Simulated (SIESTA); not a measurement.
Input and output of a self-consistent single point for rutile-type SiO2 (Cmm2 with one atom displaced, 6 atoms in the cell) (SIESTA).

Level of theory: SIESTA 5.4.2 with GGA PBE, numerical atomic orbitals TZDP, PseudoDojo PBE standard norm-conserving potentials (rewritten from UPF to PSML).

```yaml
crystal:
  lattice:
    - [4.19254, 0.00000, 0.00000]
    - [0.00000, 4.19254, 0.00000]
    - [0.00000, 0.00000, 2.67801]
  atoms:
    - { symbol: Si, position: [0.00000, 0.00000, 0.01867] }
    - { symbol: Si, position: [0.50000, 0.50000, 0.50000] }
    - { symbol: O, position: [0.30600, 0.30600, 0.00000] }
    - { symbol: O, position: [0.80600, 0.19400, 0.50000] }
    - { symbol: O, position: [0.19400, 0.80600, 0.50000] }
    - { symbol: O, position: [0.69400, 0.69400, 0.00000] }
```

Reference input (self-consistent single point, DFT, GGA PBE, numerical atomic orbitals DZP, PseudoDojo PBE standard norm-conserving potentials (rewritten from UPF to PSML)): XC.functional = GGA; XC.authors = PBE; potentials = PseudoDojo PBE standard; PAO.BasisSize = DZP; PAO.EnergyShift = 0.01 Ry; MeshCutoff = 350 Ry; kgrid.MonkhorstPack = 2 2 3; OccupationFunction = FD; ElectronicTemperature = 232.09 K; MaxSCFIterations = 150; SCF.Mixer.Method = Pulay; SCF.Mixer.Weight = 0.25. This run's input differs from it in these lines:

```diff
@@ -28,3 +28,3 @@
 XC.authors                   PBE
-PAO.BasisSize                DZP
+PAO.BasisSize                TZDP
 PAO.EnergyShift              0.01 Ry
```

The program printed (abridged):

```
reinit: Reading from file input.fdf

reinit: System Name: SiO2
reinit: System Label: sio2

POLgen: Polarization orbital for state 3p
Split-norm parameter is too small, (degenerate 2nd zeta):   0.150000
stopping program

Stopping Program from Node:    0
Stopping Program from Node:    0
```

The program stopped before any SCF iteration, while it built the basis of Si. TZDP asks for a second polarization orbital, and at a split norm of 0.15 SIESTA could not make one distinct from the first. DZP has only one polarization orbital and doesn't meet this step.

The starting cell has typed, rounded lattice constants, without a prior relaxation at this level. Its lattice was rescaled by up to half a per cent. One atom was moved a little off its site on purpose.
